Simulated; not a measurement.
Seebeck coefficient (μV/K, mean over directions) of p-type Nb₂Sn₂O₇ (Fd-3m) against carrier density, the program with PBEsol, rigid bands. Computed gap 0.94 eV; densities at which minority carriers matter at this gap, or further valleys turn the trend, are left out. Conductivity mass 3.9 mₑ (harmonic mean over directions), N_v = 7.8e20 cm⁻³ at 300 K.

```tsv
hole density	300 K	500 K
1e18 cm⁻³	756	797
3e18 cm⁻³	662	702
1e19 cm⁻³	558	599
3e19 cm⁻³	464	?
1e20 cm⁻³	361	400
3e20 cm⁻³	?	305
1e21 cm⁻³	173	?
```

Q: Some entries are withheld; supply them.

A: 
- 3e19 cm⁻³, 500 K: 504
- 3e20 cm⁻³, 300 K: 269
- 1e21 cm⁻³, 500 K: 201

Rigid bands with a gap fixed in temperature, one relaxation time for all states, no polarons or phonon drag, and whether or not such doping can be reached. Spin-orbit coupling is left out; where it splits the top of the valence band, N_v and the p-type Seebeck coefficient come out somewhat high without it.

Computed structure with no diffraction record at hand here (it may be known, metastable or hypothetical): Nb2Sn2O7 (Fd-3m).
